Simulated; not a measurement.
Response to strain in GaAs

Base system: GaAs in the zinc blende structure (space group F-43m, No. 216).

```
GaAs
1.0
    0.00000     2.82948     2.82948
    2.82948     0.00000     2.82948
    2.82948     2.82948     0.00000
Ga As
1 1
Direct
  0.00000   0.00000   0.00000
  0.25000   0.25000   0.25000
```

Strains are applied to the cell and any free atomic positions relax.

Method: PBEsol, without spin-orbit coupling.

Notes on the quantities. energy relative to the base: free energy F.

```tsv
isotropic strain (%)	energy relative to the base (meV/atom)
-3	44.4
-2.5	30.3
-2	?
-1	4.6
0	0.0
0.5	1.1
1.5	9.3
2	16.3
3	35.3
```

### Question
Fit ΔE = Aε² + Bε³ (ε in %) to the rows shown and predict the withheld row.

### Answer
Least squares on the printed values gives A = 4.43 and B = -0.17 meV/atom (largest residual 0.1 meV/atom); this predicts 19.1 meV/atom, and the run gives 19.0 meV/atom, in agreement.

The mesh was chosen for an insulator and is coarse for the gapless case. No phonon test of stability was made. The final runs are not spin-polarised.
